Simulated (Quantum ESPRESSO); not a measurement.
Worked example: zone-centre phonon calculation of AlFe3 (Fm-3m, 4 atoms in the cell) in Quantum ESPRESSO.

Level of theory: LDA (PZ), PSlibrary PAW (LDA) pseudopotentials (plane waves; Quantum ESPRESSO).

```xyz
4
Lattice="-2.8727 0.0000 2.8727 0.0000 2.8727 2.8727 -2.8727 2.8727 0.0000" Properties=species:S:1:pos:R:3 pbc="T T T"
Al     0.0000     0.0000     0.0000
Fe    -2.8727     2.8727     2.8727
Fe    -1.4364     1.4364     1.4364
Fe    -4.3091     4.3091     4.3091
```
Moments meant for the start (each program seeds them in its own way; μB, in the order of the atoms Al Fe Fe Fe): 0.0 4.0 4.0 4.0.

Reference input (self-consistent single point, DFT, LDA (PZ), plane waves, PSlibrary PAW (LDA) pseudopotentials): ecutwfc = 55 Ry; ecutrho = 330 Ry; occupations = smearing; smearing = fermi-dirac; degauss = 0.0073499 Ry; nspin = 2; potentials = {Al: Al.pz-n-kjpaw_psl.1.0.0.UPF, Fe: Fe.pz-n-kjpaw_psl.1.0.0.UPF}; K_POINTS = automatic 5 5 5 0 0 0; conv_thr = 1e-11 Ry; mixing_beta = 0.2. This run's input differs from it in these lines:

```diff
@@ -14,4 +14,4 @@
  ntyp = 2
- ecutwfc = 55
- ecutrho = 330
+ ecutwfc = 28
+ ecutrho = 168
  occupations = 'smearing'
```

Step 2 (ph.x):

```fortran
phonons at the zone centre
&INPUTPH
 prefix = 'alfe3'
 outdir = './out'
 tr2_ph = 1.0d-14
 fildyn = 'dyn.G'
/
0.0 0.0 0.0
```

Step 3 (dynmat.x):

```fortran
&INPUT
 fildyn = 'dyn.G'
 asr = 'simple'
/
```

The program printed (abridged):

Output of step 1:

```
     Self-consistent Calculation

     iteration #  1     ecut=    28.00 Ry     beta= 0.20

---- Real-time Memory Report at c_bands before calling an iterative solver
            87 MiB given to the printing process from OS
            53 MiB allocation reported by mallinfo(arena+hblkhd)
------------------

     Threshold (ethr) on eigenvalues was too large:
     Diagonalizing with lowered threshold

---- Real-time Memory Report at c_bands before calling an iterative solver
            93 MiB given to the printing process from OS
            60 MiB allocation reported by mallinfo(arena+hblkhd)
------------------

   [... lines left out ...]
     absolute magnetization    =     5.64 Bohr mag/cell

     iteration # 30     ecut=    28.00 Ry     beta= 0.20

---- Real-time Memory Report at c_bands before calling an iterative solver
            97 MiB given to the printing process from OS
            64 MiB allocation reported by mallinfo(arena+hblkhd)
------------------

     Magnetic moment per site  (integrated on atomic sphere of radius R)
     atom   1 (R=0.179)  charge=  1.2912  magn= -0.0552
     atom   2 (R=0.179)  charge=  6.4936  magn=  2.2424
     atom   3 (R=0.179)  charge=  6.5596  magn=  1.5827
     atom   4 (R=0.179)  charge=  6.5596  magn=  1.5827
     End of self-consistent calculation

     the Fermi energy is    11.6738 ev

!    total energy              =    -449.39747413 Ry
     estimated scf accuracy    <          6.7E-12 Ry
     smearing contrib. (-TS)   =      -0.01102954 Ry
     internal energy E=F+TS    =    -449.38644459 Ry

      -> PAW hartree energy AE =     136.82834328 Ry
      -> PAW hartree energy PS =    -136.61657711 Ry
      -> PAW xc energy AE      =    -356.71260752 Ry
      -> PAW xc energy PS      =      92.97565880 Ry
      -> total E_H with PAW    =      31.60476101 Ry
      -> total E_XC with PAW   =    -357.22562982 Ry

     total magnetization       =     5.27 Bohr mag/cell
     absolute magnetization    =     5.64 Bohr mag/cell

     convergence has been achieved in  30 iterations

     Forces acting on atoms (cartesian axes, Ry/au):

   [... lines left out ...]
   [... zero for the other atoms too ...]

     Total force =     0.000000     Total SCF correction =     0.000000

          total   stress  (Ry/bohr**3)                   (kbar)     P=     -366.34
  -0.00249033  -0.00000000   0.00000000         -366.34       -0.00        0.00
  -0.00000000  -0.00249033   0.00000000           -0.00     -366.34        0.00
   0.00000000  -0.00000000  -0.00249033            0.00       -0.00     -366.34

   JOB DONE.
```

Output of step 2:

```
     Reading xml data from directory:

     ./out/alfe3.save/
     file Al.pz-n-kjpaw_psl.1.0.0.UPF: wavefunction(s)  3S 3P renormalized
     file Fe.pz-n-kjpaw_psl.1.0.0.UPF: wavefunction(s)  4S 4P 3D renormalized

     G-vector sticks info
     --------------------
     sticks:   dense  smooth     PW     G-vecs:    dense   smooth      PW
     Sum         673     451    151                11791     6375    1139

     Reading collected, re-writing distributed wavefunctions in ./out/

     Number and degeneracy of irreps per q-point
       N         xq(1)         xq(2)         xq(3)   N irreps
       1   0.000000000   0.000000000   0.000000000       4
        3   3   3   3

     Calculation of q =    0.0000000   0.0000000   0.0000000

   [... lines left out ...]
     Shape of augmentation charge: PSQ
     Using radial grid of 1191 points,  6 beta functions with:
     Q(r) pseudized with 0 coefficients

     Mode symmetry, O_h (m-3m)  point group:

     Atomic displacements:
     There are    4 irreducible representations

     Representation     1      3 modes -  To be done

     Representation     2      3 modes -  To be done

     Representation     3      3 modes -  To be done

     Representation     4      3 modes -  To be done

     Alpha used in Ewald sum =   1.6000
     Representation #   1 modes #   1   2   3

     Self-consistent Calculation

      iter #   1   av.it.:   9.8
      thresh= 1.000E-02 alpha_mix =  0.700 |ddv_scf|^2 =  1.020E-06

      iter #   2   av.it.:  17.6
      thresh= 1.010E-04 alpha_mix =  0.700 |ddv_scf|^2 =  1.284E-07

   [... 3 blocks of this kind left out ...]

      iter #   6   av.it.:  18.5
      thresh= 3.375E-08 alpha_mix =  0.700 |ddv_scf|^2 =  3.256E-15
     End of self-consistent calculation

     Convergence has been achieved

     Representation #   2 modes #   4   5   6

   [... 2 blocks of this kind left out ...]

     Self-consistent Calculation

      iter #   1   av.it.:   6.7
      thresh= 1.000E-02 alpha_mix =  0.700 |ddv_scf|^2 =  9.901E-09

      iter #   2   av.it.:  17.6
      thresh= 9.950E-06 alpha_mix =  0.700 |ddv_scf|^2 =  1.148E-09

   [... 3 blocks of this kind left out ...]

      iter #   6   av.it.:  16.6
      thresh= 1.551E-08 alpha_mix =  0.700 |ddv_scf|^2 =  2.829E-16

     End of self-consistent calculation

     Convergence has been achieved

     Number of q in the star =    1
     List of q in the star:
          1   0.000000000   0.000000000   0.000000000

     Diagonalizing the dynamical matrix

     q = (    0.000000000   0.000000000   0.000000000 )

   [... lines left out ...]
     freq (   11) =       9.841789 [THz] =     328.286748 [cm-1]
     freq (   12) =       9.841789 [THz] =     328.286748 [cm-1]
 **************************************************************************

     Mode symmetry, O_h (m-3m)  point group:

     freq (   1-   3) =          2.9  [cm-1]   --> T_1u G_15  G_4- I
     freq (   4-   6) =        182.4  [cm-1]   --> T_2g G_25' G_5+ R
     freq (   7-   9) =        185.4  [cm-1]   --> T_1u G_15  G_4- I
     freq (  10-  12) =        328.3  [cm-1]   --> T_1u G_15  G_4- I
   JOB DONE.
```

Output of step 3:

```
     diagonalizing the dynamical matrix ...

 q =      0.00000000     0.00000000     0.00000000
 **************************************************************************
     freq (    1) =      -0.000000 [THz] =      -0.000005 [cm-1]
 ( -0.090637   0.000000     0.029004   0.000000    -0.490860   0.000000   )
 ( -0.090637   0.000000     0.029004   0.000000    -0.490860   0.000000   )
 ( -0.090637   0.000000     0.029004   0.000000    -0.490860   0.000000   )
 ( -0.090637   0.000000     0.029004   0.000000    -0.490860   0.000000   )
     freq (    2) =      -0.000000 [THz] =      -0.000003 [cm-1]
 (  0.364362   0.000000     0.339129   0.000000    -0.047241   0.000000   )
 (  0.364362   0.000000     0.339129   0.000000    -0.047241   0.000000   )
   [... lines left out ...]
 ( -0.105630   0.000000     0.198030   0.000000    -0.000000   0.000000   )
     freq (   12) =       9.839410 [THz] =     328.207397 [cm-1]
 ( -0.000000   0.000000    -0.000000   0.000000    -0.948244   0.000000   )
 (  0.000000   0.000000     0.000000   0.000000     0.009263   0.000000   )
 (  0.000000   0.000000     0.000000   0.000000     0.224441   0.000000   )
 ( -0.000000   0.000000    -0.000000   0.000000     0.224441   0.000000   )
 **************************************************************************
```

The self-consistent run converged in 30 iterations, but its 28 Ry cutoff is too low for the pressure: the reference input at 55 Ry gives -16.14 GPa for the same cell, against -36.63 GPa here. 

Summary of the result:
```
Quantity                                                                                                   Value
----------------------------------------------------------  ----------------------------------------------------
Free energy E − TS                                                                                 -6114.3641 eV
Fermi level (on the code's own zero)                                                                    11.67 eV
Pressure                                                                                              -36.63 GPa
Size of the cell's spin moment                                                                           5.27 μB
Site moments (μB, in the program's spheres or projections)                   Al -0.06, Fe 2.24, Fe 1.58, Fe 1.58
Zone-centre frequencies (cm⁻¹; negative means imaginary)    0, 0, 0, 182, 182, 182, 185, 185, 185, 328, 328, 328
```

The starting cell comes from a database of computed structures (which also holds hypothetical and non-ambient phases and stackings), without a prior relaxation at this level. Its lattice was rescaled by up to half a per cent. The magnetic order is the one reached from the typed start; others were not searched systematically.

These are the values that this program gave, and no reference: phonons of magnets with augmentation charges are unreliable in this version.
